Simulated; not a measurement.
Structures of equal composition on the (100) surface of rock-salt TiN: a layer of Co, one atom over each N; a layer of Co, one atom over each Ti. The slabs share one bottom face, and each structure is named by its start. These are constructed structures in small cells; real faces may alloy, dewet or reconstruct in larger ones, and not all known structures of the face are among them. Slabs of about 13 Å with all that they carry, Fermi-Dirac smearing of 0.1 eV. Bottom of the slabs: a bare face, its two planes held. Relaxed from the named starts with such symmetry as they have, on meshes of like density; energies extrapolated to zero smearing; no spin-orbit coupling, no U. Spin-polarised runs, if any, are marked in brackets, and their order is one that fits the cell; the others ran without spin.

Host crystal: rock-salt TiN, a metal or without a clear band gap (PBE).

Calculation: PBE (plane waves to 420 eV, PAW).

Rank these by energy per 1x1 cell (lowest first), as PBE gives it.

a layer of Co, one atom over each N (0.000 eV [spin, 1.4 μB a cell]), a layer of Co, one atom over each Ti (1.103 eV [spin, 0.8 μB a cell])
